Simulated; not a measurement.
H on monolayer 1H WS2, one in a 3x3 cell: adsorption energies (eV for each) against ½ H2(g) (plane waves, PAW). Structures relaxed with PBE; the other functionals are single points on them, with slab and gas at the same level. No dispersion, zero-point or thermal terms. Rows are starts at which the adsorbate stayed; left out, since it moved away, changed or didn't bind there, or the run didn't converge: hollow S-S-S; over W at depth 1.6 Å.

Host crystal: monolayer 1H WS2, with a band gap (PBE, scalar-relativistic without spin-orbit coupling).

Slab: 28 atoms; k 2x2x1, smearing 0.01 eV, dipole-corrected; 1 atoms held, the rest relaxed; each run with such symmetry as its start has; spin-polarised, no spin-orbit, no U, no dispersion correction.

| site | PBE | RPBE | r2SCAN |
|---|---|---|---|
| top S | 2.16 | [?] | 2.26 |
| bridge S-S (span 3.2 Å) | 2.14 | [?] | 2.26 |

What belongs in the gaps?


- top S, RPBE: 2.27
- bridge S-S (span 3.2 Å), RPBE: 2.29

RPBE moves the energies by 0.13 eV on average against PBE, and r2SCAN by 0.11 eV. The two sites lie within about 0.02 eV of each other at all three levels, too close to rank on this coarse k-mesh. Their electronic states differ: with PBE, top S has partly filled levels and 0.50 μB a cell, the bridge start a small gap and 1.00 μB.

The program is a quantum-chemistry and plane-wave code.
